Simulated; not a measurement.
## What uniaxial strain ε_zz = −3.00 % does to MgO

Start from MgO in the rock salt structure (space group Fm-3m, No. 225; a = 4.254 Å). Axes: x, y, z lie along the cube axes.

The change: uniaxial strain ε_zz = −3.00 %, all other strain components held at zero, atoms relaxed at fixed cell.

Method: DFT with PBE, PAW potentials and a 420 eV plane-wave cutoff, without spin-orbit coupling. Γ-centred 13×13×13 mesh, Fermi–Dirac width 0.05 eV.

```json
[
 {"quantity": "volume per atom", "base": "9.62 Å³", "changed": "9.33 Å³", "shift": "-0.29 Å³"},
 {"quantity": "energy relative to the base (free energy F)", "base": "0 meV/atom", "changed": "+8.2 meV/atom", "shift": "+8.2 meV/atom"},
 {"quantity": "pressure (mean of the normal stresses, compression positive)", "base": "0.1 kbar", "changed": "51.5 kbar", "shift": "+51.46 kbar"},
 {"quantity": "band gap", "base": "4.46 eV", "changed": "4.72 eV", "shift": "+0.26 eV"},
 {"quantity": "gap character", "base": "direct at Γ", "changed": "direct at Γ", "shift": "–"},
 {"quantity": "electron mass", "base": "0.34 mₑ (at Γ)", "changed": "0.36 mₑ along z, 0.34 mₑ across (at Γ)", "shift": "–"},
 {"quantity": "valence-band top at Γ (three highest levels, from the VBM)", "base": "0.00, 0.00, 0.00 eV", "changed": "0.00, 0.00, -0.07 eV", "shift": "–"},
 {"quantity": "stress (xx, yy, zz, yz, xz, xy; compression positive)", "base": "–", "changed": "(2.88, 2.88, 9.71, 0.00, 0.00, 0.00) GPa", "shift": "–"}
]
```

Cost of the whole job for the changed cell (relaxation, final SCF and bands): roughly 7 core-seconds.

Masses are band curvatures over ±0.01 Å⁻¹ around the edge. Whether these cells are dynamically stable was not tested. Labels are those of the standard path for the cell's own space group.
